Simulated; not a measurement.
Consider a 40-atom cell of Ba(Zr,Sn)S3 started in the GdFeO3-type perovskite structure, site fractions Zr 0.500, Sn 0.500, short-range order 0.00 among the nearest mixed sites of the first mixed sublattice (0 is random, a negative value favours unlike neighbours), space group P-1 at the end. Its start:

```yaml
crystal:
  lattice:
    - [-7.21876, -0.01122, -7.11393]
    - [7.21637, 0.00996, -7.11151]
    - [-0.01488, -10.12079, -0.00089]
  atoms:
    - { symbol: Ba, position: [0.46208, 0.51838, 0.74698] }
    - { symbol: Ba, position: [0.95737, 0.02049, 0.75518] }
    - { symbol: Ba, position: [0.54263, 0.47951, 0.24482] }
    - { symbol: Ba, position: [0.03792, 0.98162, 0.25302] }
    - { symbol: Ba, position: [0.02360, 0.46326, 0.24839] }
    - { symbol: Ba, position: [0.52122, 0.96101, 0.24942] }
    - { symbol: Ba, position: [0.97878, 0.53899, 0.75058] }
    - { symbol: Ba, position: [0.47640, 0.03674, 0.75161] }
    - { symbol: Sn, position: [0.25000, 0.25000, 0.00000] }
    - { symbol: Sn, position: [0.75000, 0.75000, 0.00000] }
    - { symbol: Zr, position: [0.25000, 0.75000, 0.00000] }
    - { symbol: Sn, position: [0.75000, 0.25000, 0.00000] }
    - { symbol: Zr, position: [0.25000, 0.75000, 0.50000] }
    - { symbol: Zr, position: [0.75000, 0.25000, 0.50000] }
    - { symbol: Zr, position: [0.25000, 0.25000, 0.50000] }
    - { symbol: Sn, position: [0.75000, 0.75000, 0.50000] }
    - { symbol: S, position: [0.71292, 0.70086, 0.74948] }
    - { symbol: S, position: [0.21395, 0.20763, 0.74672] }
    - { symbol: S, position: [0.28605, 0.29237, 0.25328] }
    - { symbol: S, position: [0.78708, 0.79914, 0.25052] }
    - { symbol: S, position: [0.20980, 0.72044, 0.25067] }
    - { symbol: S, position: [0.70749, 0.21367, 0.25265] }
    - { symbol: S, position: [0.79251, 0.28633, 0.74735] }
    - { symbol: S, position: [0.29020, 0.77956, 0.74933] }
    - { symbol: S, position: [0.99933, 0.19977, 0.04077] }
    - { symbol: S, position: [0.49568, 0.70330, 0.03707] }
    - { symbol: S, position: [0.00432, 0.79670, 0.96293] }
    - { symbol: S, position: [0.50067, 0.30023, 0.95923] }
    - { symbol: S, position: [0.20337, 0.50226, 0.96292] }
    - { symbol: S, position: [0.69857, 0.99821, 0.95916] }
    - { symbol: S, position: [0.80143, 0.50179, 0.04084] }
    - { symbol: S, position: [0.29663, 0.99774, 0.03708] }
    - { symbol: S, position: [0.79465, 0.49762, 0.45947] }
    - { symbol: S, position: [0.29199, 0.00051, 0.46549] }
    - { symbol: S, position: [0.20801, 0.49949, 0.53451] }
    - { symbol: S, position: [0.70535, 0.00238, 0.54053] }
    - { symbol: S, position: [0.00465, 0.79586, 0.53939] }
    - { symbol: S, position: [0.50026, 0.29017, 0.53562] }
    - { symbol: S, position: [0.99974, 0.20983, 0.46438] }
    - { symbol: S, position: [0.49535, 0.70414, 0.46061] }
```

Levels used, each named beside its values: PBE (plane waves to 420 eV, PAW); PBE with spin-orbit coupling (plane waves to 420 eV, PAW). Geometries and values that name no level are of the first. Values not marked SOC have no spin–orbit coupling. Its k-point mesh 2×2×2, Fermi–Dirac width 0.01 eV.

Task: Predict the alloy's volume, bond lengths and gap.

Result: 
| Property | Value |
|---|---|
| volume per atom | 25.54 Å³ |
| Ba–S bonds (within 1.22 times the sum of covalent radii) | 3.300 Å on average, from 3.102 to 3.863 (66) |
| Ba–Zr contacts between cations, not chemical bonds (within 1.22 times the sum of covalent radii) | 4.303 Å on average, from 4.021 to 4.694 (28) |
| S–Sn bonds (within 1.22 times the sum of covalent radii) | 2.603 Å on average, from 2.589 to 2.621 (24) |
| S–Zr bonds (within 1.22 times the sum of covalent radii) | 2.565 Å on average, from 2.550 to 2.580 (24) |
| check of the structure type | not passed: over a tenth of the atoms count other neighbours than the ideal type within 1.2 times their shortest bond (scaled by covalent radii), so no mixing enthalpy is given |
| PBE gap over the mesh and a search of the zone | 0.81 eV |
| PBE+SOC gap over the mesh and listed points off it | 0.82 eV (without a search of the zone; on the mesh alone PBE without SOC gives 0.82 eV too, so SOC hardly changes the gap) |
